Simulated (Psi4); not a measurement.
Psi4 1.11, unrestricted PBE0/def2-svpd: CCCC[O], charge 0, multiplicity 2, 14 atoms. The geometry is a generated start, not checked to be a minimum at this level.

| Item | Result |
|---|---|
| task | energy |
| method | pbe0 |
| basis | def2-svpd |
| memory | 3 GB |
| maxiter | 100 |
| keys of the molecule block | symmetry c1 |
| scf_type | df (default) |
| e_convergence | 1e-06 (default) |
| d_convergence | 1e-06 (default) |
| dft_radial_points | 75 (default) |
| dft_spherical_points | 302 (default) |
| basis functions | 175 |
| grid points | 298937 |

```xyz
14

C      1.9424    -0.2011     0.1269
C      0.4825    -0.5957    -0.0453
C     -0.4472     0.6144     0.0738
C     -1.9042     0.1866    -0.1346
O     -2.4371    -0.6074     0.7613
H      2.2402     0.5055    -0.6448
H      2.1019     0.2698     1.0955
H      2.5810    -1.0760     0.0545
H      0.1933    -1.3220     0.7159
H      0.3451    -1.0660    -1.0211
H     -0.3399     1.0479     1.0696
H     -0.1812     1.3687    -0.6692
H     -2.5365     1.1088    -0.2155
H     -2.0402    -0.2335    -1.1668
```

Charge 0 and multiplicity 2 are set for this test and not shown to be the ground state.

With the defaults (damping_percentage = 0, diis = true, scf_initial_accelerator = adiis, diis_max_vecs = 10, guess = auto, which took SAD, level_shift = 0, level_shift_cutoff = 0.01) it converges in 14 SCF iterations. One run each on 2 threads, with these changes:
- guess = sadno
- level_shift = 0.5, level_shift_cutoff = 0.001
- damping_percentage = 60
- diis_max_vecs = 20
- diis_max_vecs = 3
- guess = modhuckel
- damping_percentage = 20
- damping_percentage = 60, diis = false, scf_initial_accelerator = none
- level_shift = 0.1, level_shift_cutoff = 0.001

Question: Which of these changes keep the SCF from converging, or lead it to another solution?

Answer: No convergence: damping_percentage = 20; damping_percentage = 60; damping_percentage = 60, diis = false, scf_initial_accelerator = none (the run ends without SCF convergence in 100 iterations). The rest reach the solution of the defaults.

```
setting                                                                SCF iterations             end
---------------------------------------------------------------------  --------------  --------------
the defaults                                                                       14   same solution
diis_max_vecs = 20                                                                 14   same solution
level_shift = 0.1, level_shift_cutoff = 0.001                                      14   same solution
level_shift = 0.5, level_shift_cutoff = 0.001                                      15   same solution
guess = modhuckel                                                                  17   same solution
guess = sadno                                                                      17   same solution
diis_max_vecs = 3                                                                  32   same solution
damping_percentage = 20                                                           100  no convergence
damping_percentage = 60                                                           100  no convergence
damping_percentage = 60, diis = false, scf_initial_accelerator = none             100  no convergence
```
